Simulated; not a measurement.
Surface energy of the (210) surface of bcc Nb in its 1x1 cell, outermost plane spacing 0.74 Å in the ideal cut, worked from total energies, which count from the potentials' own zero.

All values below come from PBE (plane waves to 420 eV, PAW).

Slab: 15 atoms, 10.4 Å thick at the start (thin: gaps and levels are the slab's own); k 11x5x1, smearing 0.1 eV, dipole-corrected; all atoms relaxed; start symmetry kept, larger cells not searched; no spin, no spin-orbit, no U.

| quantity | value |
|---|---|
| slab, Nb15 | -68277.3190 eV |
| bulk cell, Nb, on the slab's in-plane mesh | -4552.2832 eV |
| area of one face | 24.512 Å² |

Task: What surface energy follows, as the mean over the slab's two faces?

Result: the slab holds N = 15 bulk cells, so E(slab) − N·E(bulk) = 6.929 eV. Divided by 2A = 49.02 Å² this is 141.3 meV/Å², and with 1 eV/Å² = 16.02 J/m², γ = 2.26 J/m².
